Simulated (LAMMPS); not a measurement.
Simulation of a free wire of Si (diamond structure), 30 Å across, axis along [110] of the conventional cell, 1048 atoms, heated at 2.5e+12 K/s.

All values are model results, not measurements: classical MD, pair style tersoff, file SiC_1994.tersoff; code LAMMPS.

```
T (K)  potential energy (eV/atom)
-----  --------------------------
506.1                     -4.2912
556.7                     -4.2899
607.3                     -4.2921
657.9                     -4.2936
708.5                     -4.2914
759.1                     -4.2860
809.8                     -4.2790
860.4                     -4.2719
911.0                     -4.2658
961.6                     -4.2633
1012                      -4.2577
1063                      -4.2501
1113                      -4.2422
1164                      -4.2363
1215                      -4.2286
1265                      -4.2223
1316                      -4.2160
1366                      -4.2085
1417                      -4.2018
1468                      -4.1947
1518                      -4.1890
1569                      -4.1806
1620                      -4.1749
1670                      -4.1681
1721                      -4.1625
1771                      -4.1549
1822                      -4.1483
1873                      -4.1443
1923                      -4.1350
1974                      -4.1280
2024                      -4.1196
2075                      -4.1089
2126                      -4.1053
2176                      -4.0885
2227                      -4.0852
2277                      -4.0751
2328                      -4.0688
2379                      -4.0541
2429                      -4.0416
2480                      -4.0078
2530                      -4.0048
2581                      -3.9412
2632                      -3.8123
2682                      -3.6752
2733                      -3.6589
```

Question: Read off the melting temperature on heating, the largest step of potential energy beyond the harmonic rise.

Answer: Melting shows as the steepest step of the energy. melting temperature on heating: about 2660 K (steps of 51 K); largest step of potential energy beyond the harmonic rise: 0.13 eV/atom.
